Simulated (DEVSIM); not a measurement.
System: TiN/AlN/p-In0.53Ga0.47As capacitor, at 300 K.

```tsv
layer (left to right)	material	thickness (nm)	Na (cm⁻³)
1	AlN	5.60	-
2	In0.53Ga0.47As	4600	1.5e16
```

Metal gate on the left, work function 4.7 eV. Fixed charge at the semiconductor interface 0 cm⁻² (in units of +e); interface traps 1e10 cm⁻² eV⁻¹, uniform in energy, neutral level at 0.7 of the gap above the valence band.

Constants are typed, rounded textbook-type inputs, not results; the design itself was drawn at random and stands for no fabricated device. Values at 300 K.

```tsv
parameter	AlN	In0.53Ga0.47As
gap (eV)	6.1	0.74
affinity (eV)	1.9	4.51
permittivity	8.5	13.9
Nc (cm⁻³)	-	2.1e17
Nv (cm⁻³)	-	7.7e18
```

DEVSIM, 1D Poisson equation in equilibrium, Boltzmann statistics, complete ionisation; no quantum confinement or tunnelling. Metal contacts follow the ideal Schottky-Mott rule: no Fermi-level pinning, no interface dipoles.

**Question.** Tabulate band edges, carrier densities and field at -0.05 V on the gate.

**Answer.** Energies count from the Fermi level of the right contact; mesh points crowd at the junctions.

```json
[
 {"x (μm)": "0.000", "Ec (eV)": "2.850", "Ev (eV)": "-3.250", "n (cm⁻³)": "< 1e2", "p (cm⁻³)": "< 1e2", "field (V/cm)": "54000"},
 {"x (μm)": "0.001150", "Ec (eV)": "2.856", "Ev (eV)": "-3.244", "n (cm⁻³)": "< 1e2", "p (cm⁻³)": "< 1e2", "field (V/cm)": "54000"},
 {"x (μm)": "0.002985", "Ec (eV)": "2.866", "Ev (eV)": "-3.234", "n (cm⁻³)": "< 1e2", "p (cm⁻³)": "< 1e2", "field (V/cm)": "54000"},
 {"x (μm)": "0.004665", "Ec (eV)": "2.875", "Ev (eV)": "-3.225", "n (cm⁻³)": "< 1e2", "p (cm⁻³)": "< 1e2", "field (V/cm)": "54000"},
 {"x (μm)": "0.006182", "Ec (eV)": "0.272", "Ev (eV)": "-0.468", "n (cm⁻³)": "5.6e12", "p (cm⁻³)": "1.1e11", "field (V/cm)": "33000"},
 {"x (μm)": "0.008239", "Ec (eV)": "0.279", "Ev (eV)": "-0.461", "n (cm⁻³)": "4.3e12", "p (cm⁻³)": "1.4e11", "field (V/cm)": "33000"},
 {"x (μm)": "0.01301", "Ec (eV)": "0.294", "Ev (eV)": "-0.446", "n (cm⁻³)": "2.4e12", "p (cm⁻³)": "2.5e11", "field (V/cm)": "32000"},
 {"x (μm)": "0.02894", "Ec (eV)": "0.343", "Ev (eV)": "-0.397", "n (cm⁻³)": "3.7e11", "p (cm⁻³)": "1.6e12", "field (V/cm)": "29000"},
 {"x (μm)": "0.05784", "Ec (eV)": "0.417", "Ev (eV)": "-0.323", "n (cm⁻³)": "2.1e10", "p (cm⁻³)": "2.9e13", "field (V/cm)": "23000"},
 {"x (μm)": "0.1249", "Ec (eV)": "0.528", "Ev (eV)": "-0.211", "n (cm⁻³)": "2.8e8", "p (cm⁻³)": "2.2e15", "field (V/cm)": "10000"},
 {"x (μm)": "0.2670", "Ec (eV)": "0.577", "Ev (eV)": "-0.163", "n (cm⁻³)": "4.2e7", "p (cm⁻³)": "1.4e16", "field (V/cm)": "380"},
 {"x (μm)": "0.7809", "Ec (eV)": "0.579", "Ev (eV)": "-0.161", "n (cm⁻³)": "4.0e7", "p (cm⁻³)": "1.5e16", "field (V/cm)": "≈ 0"},
 {"x (μm)": "1.697", "Ec (eV)": "0.579", "Ev (eV)": "-0.161", "n (cm⁻³)": "4.0e7", "p (cm⁻³)": "1.5e16", "field (V/cm)": "≈ 0"},
 {"x (μm)": "3.175", "Ec (eV)": "0.579", "Ev (eV)": "-0.161", "n (cm⁻³)": "4.0e7", "p (cm⁻³)": "1.5e16", "field (V/cm)": "≈ 0"},
 {"x (μm)": "4.106", "Ec (eV)": "0.579", "Ev (eV)": "-0.161", "n (cm⁻³)": "4.0e7", "p (cm⁻³)": "1.5e16", "field (V/cm)": "≈ 0"},
 {"x (μm)": "4.377", "Ec (eV)": "0.579", "Ev (eV)": "-0.161", "n (cm⁻³)": "4.0e7", "p (cm⁻³)": "1.5e16", "field (V/cm)": "≈ 0"},
 {"x (μm)": "4.505", "Ec (eV)": "0.579", "Ev (eV)": "-0.161", "n (cm⁻³)": "4.0e7", "p (cm⁻³)": "1.5e16", "field (V/cm)": "≈ 0"},
 {"x (μm)": "4.560", "Ec (eV)": "0.579", "Ev (eV)": "-0.161", "n (cm⁻³)": "4.0e7", "p (cm⁻³)": "1.5e16", "field (V/cm)": "≈ 0"},
 {"x (μm)": "4.591", "Ec (eV)": "0.579", "Ev (eV)": "-0.161", "n (cm⁻³)": "4.0e7", "p (cm⁻³)": "1.5e16", "field (V/cm)": "≈ 0"},
 {"x (μm)": "4.599", "Ec (eV)": "0.579", "Ev (eV)": "-0.161", "n (cm⁻³)": "4.0e7", "p (cm⁻³)": "1.5e16", "field (V/cm)": "≈ 0"},
 {"x (μm)": "4.604", "Ec (eV)": "0.579", "Ev (eV)": "-0.161", "n (cm⁻³)": "4.0e7", "p (cm⁻³)": "1.5e16", "field (V/cm)": "≈ 0"},
 {"x (μm)": "4.606", "Ec (eV)": "0.579", "Ev (eV)": "-0.161", "n (cm⁻³)": "4.0e7", "p (cm⁻³)": "1.5e16", "field (V/cm)": "≈ 0"}
]
```
